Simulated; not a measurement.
## Energy from pressure between two volumes: Lu (P-3m1, 2 atoms in the cell)

```yaml
crystal:
  lattice:
    - [1.74125, -3.01593, 0.00000]
    - [1.74125, 3.01593, 0.00000]
    - [0.00000, 0.00000, 5.52225]
  atoms:
    - { symbol: Lu, position: [0.33333, 0.66667, 0.25905] }
    - { symbol: Lu, position: [0.66667, 0.33333, 0.75000] }
```

Level of theory: PBE (plane waves, PAW).

Settings: basis.ecutwfc = 74.2 Ry; kpoints.mp_grid.grid = 11 11 6; hamiltonian.xc = pbe; hamiltonian.pseudopotentials = {kind: paw} (the program's default PAW files); scf.occupations.method = gaussian; scf.occupations.width = 0.0073 Ry. This cutoff ends a ladder whose last two steps agree within 1 meV/atom.

The second cell is the first with its lattice scaled by 0.98, at the same fractional positions.

The starting cell has typed, rounded lattice constants, without a prior relaxation at this level. Its lattice was rescaled by up to half a per cent. One atom was moved a little off its site on purpose. The program's pressure includes its estimate of the finite-basis (Pulay) stress.

| cell | volume (Å³/atom) | pressure (GPa) | F less the first cell's (meV/atom) |
|---|---|---|---|
| first | 29.0001 | 0.14 | 0.00 |
| second | 27.2946 | 3.29 | ? |

### Question
Estimate the energy of the second cell from the pressures, and the bulk modulus between the two volumes.

### Answer
With P = −dF/dV, the trapezoid gives ΔF ≈ −(P₁ + P₂)/2 · ΔV = −(1.715 GPa) · (-1.7055 Å³) = 18.26 meV/atom (1 eV/Å³ = 160.22 GPa). The modulus at fixed fractional positions is B = −ΔP/Δln V = 52 GPa, a mean over the interval; zero pressure lies outside it, so this is not the modulus at equilibrium. P(V) is curved, so the trapezoid lies high by about |ΔV|³·B·(1 + B′)/(12·V̄²) = 0.85 meV/atom for an assumed B′ = 4, which leaves 17.41 meV/atom. The runs gave 17.50 meV/atom, a miss of 0.09 meV/atom. Cases were kept where this miss is small, so the page shows the method and is no test of it.

Left out of this page: 15 runs of the series outside the window shown, repeating another row's setting, or not comparable.

Keys are those of the program.
